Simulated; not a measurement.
Abridged output:

```
Relaxation: its limit of steps is 50 (relax.max_steps)
Pseudopotential: Au, paw, valence charge 19
Crystal: 1 atoms, lattice volume = 17.297 Å³
Basis set: ecut = 420 eV, 331 PW (Γ), exchange–correlation on 40×40×40 points (8 copies of the dense FFT grid, shifted against one another)
Bands: 14, of which v1, the nominal top of the filled ones, is band 10 counted from 1 (9 counted from 0)
Symmetry: 16 space group operations
k-points: 1470 of 19683
Functional: x = pbe(κ = 0.804, μ = 0.2195149727645171), c = pbe(β = 0.06672455060314922)
SCF iter   1: F=—  HF=-13149.318301 eV  |F-HF|=—  |Δ(HF+E_count)|=         —  Δρ=1.51e-3  dr2=6.24e-5  ethr=1.77e-3  ⟨swp⟩=4.7  Hψ=104653  notcnv=0
SCF iter   2: F=—  HF=-13149.318700 eV  |F-HF|=—  |Δ(HF+E_count)|=   3.99e-4  Δρ=8.56e-4  dr2=2.37e-5  ethr=3.29e-7  ⟨swp⟩=2.3  Hψ=46490  notcnv=0
SCF 1 converged in 6 iterations: F = -13149.318794 eV  dr2 = 3.25e-10
relax step   1: F+E_penalty+E_count = -13149.31879350 eV  Δ(F+E_penalty+E_count) = +0.000e0 eV  max|allowed force component| = 0.000e0 eV/Å  Δτ_max = 0.0000 Å  P = +6.040 GPa  Ω = 17.297 Å³  fix = [a, b, gamma]  reactions: a +6.411, b +6.411 GPa  (6 SCF iters, dr2 threshold 1.00e-7 eV, accepted)
[... steps on the carried basis left out ...]
relax step   6: F+E_penalty+E_count = -13149.32713463 eV  Δ(F+E_penalty+E_count) = -6.951e-7 eV  max|allowed force component| = 0.000e0 eV/Å  Δτ_max = 0.0000 Å  P = +1.436 GPa  Ω = 17.818 Å³  energy of the carried Pulay correction = +5.949e-7 eV  fix = [a, b, gamma]  reactions: a +2.155, b +2.155 GPa  (3 SCF iters, dr2 threshold 7.37e-10 eV, accepted)
Crystal: 1 atoms, lattice volume = 17.818 Å³
SCF iter   1: F=—  HF=-13149.327134 eV  |F-HF|=—  |Δ(HF+E_count)|=         —  Δρ=1.82e-6  dr2=2.19e-10  ethr=3.58e-10  ⟨swp⟩=4.0  Hψ=177094  notcnv=0
SCF iter   2: F=—  HF=-13149.327134 eV  |F-HF|=—  |Δ(HF+E_count)|=   1.13e-7  Δρ=8.87e-7  dr2=3.86e-11  ethr=1.15e-12  ⟨swp⟩=2.1  Hψ=27580  notcnv=0
SCF 7 converged in 4 iterations: F = -13149.327134 eV  dr2 = 1.09e-13
SCF converged after 4 iterations
Free energy (F): -13149.327134 eV
Internal energy: -13149.317859 eV  (E = F + TS)
E sigma→0 (E₀):  -13149.322497 eV
Entropy (-TS):   -0.009275 eV (-9.275 meV/atom)
Fermi energy:    19.445849 eV
--- Forces (eV/Å), atoms counted from 1 ---
  atom   1  Au    -0.00000000     0.00000000     0.00000000
--- Stress (GPa, compression-positive) ---
        2.154856      -0.000000       0.000000
       -0.000000       2.154856      -0.000000
        0.000000      -0.000000      -0.000441
  P = ⅓ Tr σ = 1.4364 GPa (14.364 kbar)
--- Relaxed structure (5 steps of the walk, 5 accepted, 2 SCFs on fresh bases) ---
  cell:  # Å, volume = 17.8178 Å³
    - [2.8665658989, 2.0218595579248843e-22, 3.404601922452047e-11]
    - [2.0218372892365227e-22, 2.8665658989, -3.404602669485103e-11]
    - [1.4332829494242467, -1.4332829494242467, 2.1683507109162163]
  atoms:
    - { symbol: Au, position: [0.0, 0.0, 0.0] }
```

**Question.** What was computed, and what are the main results?

**Answer.** Au, 1 atom in the cell, with PBE, PAW, 420 eV (no spin-orbit coupling). The last SCF converged to F = -13149.327134 eV, or -13149.3271 eV per atom, at a pressure of 1.44 GPa. The total energy compares only with runs of the same code, potentials and settings.

The cells carry an imposed strain or load. Whether these cells are dynamically stable was not tested. The cell was made from Au in the fcc (Cu type) structure (space group Fm-3m, No. 225) by this change: biaxial strain −2.50 %, plane normal [001], relaxed out of plane.

Keys are those of the program.
